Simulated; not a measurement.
Step 1 of the relaxation of W on the Si site in tetragonal WSi2, charge 0: positions (Å) and forces (eV/Å). The numbers are results of PBE, PAW (plane waves to 420 eV), not measurements. 4×4×4 shifted k-points, no spin polarisation. The relaxation began from host sites. No random moves were made, so the site's symmetry is held.

```
54
Lattice="9.6875 0.0000 0.0000 0.0000 9.6875 0.0000 0.0000 0.0000 7.8677" Properties=species:S:1:pos:R:3:forces:R:3 pbc="T T T"
W      0.0000     0.0000     0.0000    0.0000    0.0000   -0.1710
W      1.6146     1.6146     3.9338    0.3215    0.3215    0.3929
W      0.0000     0.0000     2.6325    0.0000    0.0000   -0.2628
Si     0.0000     0.0000     5.2352    0.0000    0.0000    0.2438
Si     1.6146     1.6146     1.3013    0.2816    0.2816   -0.2287
Si     1.6146     1.6146     6.5664    0.1167    0.1167    0.0649
W      0.0000     3.2292     0.0000    0.0000    0.2070   -0.1503
W      1.6146     4.8438     3.9338    0.0386    0.0000    0.0285
Si     0.0000     3.2292     2.6325    0.0000    0.0670   -0.2719
Si     0.0000     3.2292     5.2352    0.0000    0.2025    0.2158
Si     1.6146     4.8438     1.3013    0.0700    0.0000    0.0187
Si     1.6146     4.8438     6.5664   -0.0183    0.0000   -0.0151
W      0.0000     6.4583     0.0000    0.0000   -0.2070   -0.1503
W      1.6146     8.0729     3.9338    0.3215   -0.3215    0.3929
Si     0.0000     6.4583     2.6325    0.0000   -0.0670   -0.2719
Si     0.0000     6.4583     5.2352    0.0000   -0.2025    0.2158
Si     1.6146     8.0729     1.3013    0.2816   -0.2816   -0.2287
Si     1.6146     8.0729     6.5664    0.1167   -0.1167    0.0649
W      3.2292     0.0000     0.0000    0.2070    0.0000   -0.1503
W      4.8438     1.6146     3.9338    0.0000    0.0386    0.0285
Si     3.2292     0.0000     2.6325    0.0670    0.0000   -0.2719
Si     3.2292     0.0000     5.2352    0.2025    0.0000    0.2158
Si     4.8438     1.6146     1.3013    0.0000    0.0700    0.0187
Si     4.8438     1.6146     6.5664    0.0000   -0.0183   -0.0151
W      3.2292     3.2292     0.0000   -0.0527   -0.0527   -0.0072
W      4.8438     4.8438     3.9338    0.0000    0.0000    0.0169
Si     3.2292     3.2292     2.6325    0.0905    0.0905   -0.0746
Si     3.2292     3.2292     5.2352    0.2059    0.2059    0.0829
Si     4.8438     4.8438     1.3013    0.0000    0.0000    0.0640
Si     4.8438     4.8438     6.5664    0.0000    0.0000   -0.1145
W      3.2292     6.4583     0.0000   -0.0527    0.0527   -0.0072
W      4.8438     8.0729     3.9338    0.0000   -0.0386    0.0285
Si     3.2292     6.4583     2.6325    0.0905   -0.0905   -0.0746
Si     3.2292     6.4583     5.2352    0.2059   -0.2059    0.0829
Si     4.8438     8.0729     1.3013    0.0000   -0.0700    0.0187
Si     4.8438     8.0729     6.5664    0.0000    0.0183   -0.0151
W      6.4583     0.0000     0.0000   -0.2070    0.0000   -0.1503
W      8.0729     1.6146     3.9338   -0.3215    0.3215    0.3929
Si     6.4583     0.0000     2.6325   -0.0670    0.0000   -0.2719
Si     6.4583     0.0000     5.2352   -0.2025    0.0000    0.2158
Si     8.0729     1.6146     1.3013   -0.2816    0.2816   -0.2287
Si     8.0729     1.6146     6.5664   -0.1167    0.1167    0.0649
W      6.4583     3.2292     0.0000    0.0527   -0.0527   -0.0072
W      8.0729     4.8438     3.9338   -0.0386    0.0000    0.0285
Si     6.4583     3.2292     2.6325   -0.0905    0.0905   -0.0746
Si     6.4583     3.2292     5.2352   -0.2059    0.2059    0.0829
Si     8.0729     4.8438     1.3013   -0.0700    0.0000    0.0187
Si     8.0729     4.8438     6.5664    0.0183    0.0000   -0.0151
W      6.4583     6.4583     0.0000    0.0527    0.0527   -0.0072
W      8.0729     8.0729     3.9338   -0.3215   -0.3215    0.3929
Si     6.4583     6.4583     2.6325   -0.0905   -0.0905   -0.0746
Si     6.4583     6.4583     5.2352   -0.2059   -0.2059    0.0829
Si     8.0729     8.0729     1.3013   -0.2816   -0.2816   -0.2287
Si     8.0729     8.0729     6.5664   -0.1167   -0.1167    0.0649
```

The cell's energy here lies 0.13 eV above the relaxed end, reached after 4 steps.
